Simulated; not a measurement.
The reference is HgS in the zinc blende structure (space group F-43m, No. 216; a = 5.8759 Å).

The change: cell and atoms relaxed at a pressure of 15 GPa.

Levels (PAW): PBEsol (420 eV, no SOC); PBEsol+SOC (420 eV, noncollinear with spin-orbit coupling).

The geometry is relaxed with PBEsol.

| Property | Result |
|---|---|
| PBEsol gap character | absent |
| PBEsol band gap | zero |
| PBEsol pressure | 15.0 GPa |

With PBEsol+SOC at the same geometry, the gap character goes from absent to indirect, K–Γ (94 % along) → Γ; the electron mass amounts to 0.34 mₑ (at Γ); the band gap goes from zero to 0.06 eV; the pressure drops by 1.0 GPa to 14.0 GPa.

Single points use the geometry relaxed with PBEsol. Both levels use a Γ-centred 10 × 10 × 10 k-mesh. Differences between runs with and without spin-orbit coupling are approximate. Spin-orbit coupling, missing from the scalar runs, can matter with Hg. Load acts through the strain it causes; cell and atoms are relaxed under it. Effective masses come from finite differences of ±0.01 Å⁻¹. No phonon test of stability was made. Tetrahedral semiconductors of this kind turn to denser phases somewhere between about 1 and 50 GPa; those were not computed, so compressed cells here can lie past the real transition. The runs without spin-orbit coupling are not spin-polarised. A zero or small gap of HgS can be the functional's error rather than a property of the material.
